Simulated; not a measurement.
The parent structure is LiTaO$_{3}$ (space group R3c, No. 161).

```
LiTaO3
1.0
    2.56833     1.48282     4.60031
   -2.56833     1.48282     4.60031
    0.00000    -2.96565     4.60031
Li Ta O
2 2 6
Direct
  0.70482   0.70482   0.70482
  0.20482   0.20482   0.20482
  0.98786   0.98786   0.98786
  0.48786   0.48786   0.48786
  0.62250   0.87186   0.26267
  0.87186   0.26267   0.62250
  0.26267   0.62250   0.87186
  0.76267   0.37186   0.12250
  0.37186   0.12250   0.76267
  0.12250   0.76267   0.37186
```

Cartesian axes are those of the cell as printed.

Computed with r2SCAN/PAW, no spin-orbit coupling.

For the base:

- Pressure = 0.00 GPa
- Shortest interatomic distance = 1.911 Å

One thing is altered: the cell is compressed by 0.59 % along y with no lateral relaxation, atoms relaxed at fixed cell.

Q: What happens to the pressure, energy relative to the base and shortest interatomic distance?

A: The pressure (mean of the normal stresses, compression positive) goes from zero to 0.77 GPa; the energy is nearly the same; the shortest interatomic distance falls by 0.003 Å (1.911 Å → 1.908 Å).

The cells carry an imposed strain or load. Stability against distortions was not tested.
